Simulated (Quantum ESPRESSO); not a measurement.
Checking a run of Quantum ESPRESSO on As₂Cd₂Ca (P-3m1, 5 atoms in the cell). The aim is a self-consistent single point with DFT, PBEsol, plane waves, GBRV 1.5 ultrasoft (PBESOL) pseudopotentials.

Cell that was meant: a = 4.3910 Å, b = 4.3910 Å, c = 7.1840 Å, α = 90.00°, β = 90.00°, γ = 120.00°.

Part of the input:

```fortran
Cd    0.6666666667    0.3333333333    0.3669000000
Ca    0.0000000000    0.0000000000    0.0000000000
K_POINTS {automatic}
1 1 1  0 0 0
```

The program printed (abridged):

```
     G-vector sticks info
     --------------------
     sticks:   dense  smooth     PW     G-vecs:    dense   smooth      PW
   [... lines left out ...]

     number of k points=     1  Gaussian smearing, width (Ry)=  0.0200
                       cart. coord. in units 2pi/alat
        k(    1) = (   0.0000000   0.0000000   0.0000000), wk =   2.0000000

     Dense  grid:    38683 G-vectors     FFT dimensions: (  40,  40,  64)

     Smooth grid:    27607 G-vectors     FFT dimensions: (  36,  36,  60)

     Initial potential from superposition of free atoms

     starting charge      42.9943, renormalised to      44.0000

     negative rho (up, down):  4.366E-02 0.000E+00
     Self-consistent Calculation

     iteration #  1     ecut=    40.00 Ry     beta= 0.70

     negative rho (up, down):  4.167E-02 0.000E+00

     total energy              =    -382.64187786 Ry
     estimated scf accuracy    <       0.63964324 Ry

     iteration #  2     ecut=    40.00 Ry     beta= 0.70

     negative rho (up, down):  4.289E-02 0.000E+00

     total energy              =    -382.68873204 Ry
     estimated scf accuracy    <       1.24923627 Ry

     iteration #  3     ecut=    40.00 Ry     beta= 0.70

     negative rho (up, down):  4.297E-02 0.000E+00

     total energy              =    -382.88491797 Ry
     estimated scf accuracy    <       0.57488722 Ry

   [... 11 blocks of this kind left out ...]

     iteration # 15     ecut=    40.00 Ry     beta= 0.70

     negative rho (up, down):  4.338E-02 0.000E+00

     total energy              =    -382.94187991 Ry
     estimated scf accuracy    <          1.6E-11 Ry

     iteration # 16     ecut=    40.00 Ry     beta= 0.70

     negative rho (up, down):  4.338E-02 0.000E+00
     End of self-consistent calculation

     the Fermi energy is     8.6260 ev

!    total energy              =    -382.94187991 Ry
     estimated scf accuracy    <          3.7E-12 Ry
     smearing contrib. (-TS)   =      -0.04341201 Ry
     internal energy E=F+TS    =    -382.89846790 Ry

     convergence has been achieved in  16 iterations

     negative rho (up, down):  4.338E-02 0.000E+00

     Forces acting on atoms (cartesian axes, Ry/au):

     atom    1 type  1   force =    -0.00000000   -0.00000000   -0.18786621
     atom    2 type  1   force =     0.00000000    0.00000000    0.18786621
     atom    3 type  2   force =     0.00000000    0.00000000   -0.01777421
     atom    4 type  2   force =    -0.00000000   -0.00000000    0.01777421
   [... lines left out ...]
     Total force =     0.266869     Total SCF correction =     0.000005
   [... lines left out ...]

     negative rho (up, down):  4.338E-02 0.000E+00
          total   stress  (Ry/bohr**3)                   (kbar)     P=      242.11
   0.00213276   0.00000000   0.00000000          313.74        0.00        0.00
   0.00000000   0.00213276   0.00000000            0.00      313.74        0.00
  -0.00000000  -0.00000000   0.00067200           -0.00       -0.00       98.85

   JOB DONE.
```

Can these results be used? Check the input.

The run is not sound. The fault is a single k-point for a small cell. One k-point cannot sample how the bands vary across the Brillouin zone of a small cell, whether or not it is a metal. To fix it, use a converged k-point mesh. The run converged in 16 iterations without an error; against the sound input the free energy goes up by 2.86 eV/atom, the pressure goes from -0.95 to 24.21 GPa and the largest force goes from 0.116 to 4.830 eV/Å.

An input that runs soundly differs in these lines (not the only fix; some lines may just follow from the change or write a value another way):
```diff
-1 1 1  0 0 0
+6 6 3  0 0 0
```

With that input, the run converged in 12 iterations: free energy E − TS -5224.5066 eV; Fermi level (on the code's own zero) 8.35 eV; pressure -0.95 GPa; largest force (vector length) 0.116 eV/Å (DFT, PBEsol, plane waves, GBRV 1.5 ultrasoft (PBESOL) pseudopotentials).

On the sound input: the starting cell comes from a database of published, mostly measured structures (it also holds non-ambient and calculated ones), without a prior relaxation at this level. The run gives no clean gap (levels at the Fermi energy touch, overlap or are partly filled at this smearing), which alone does not show that the compound is a metal.
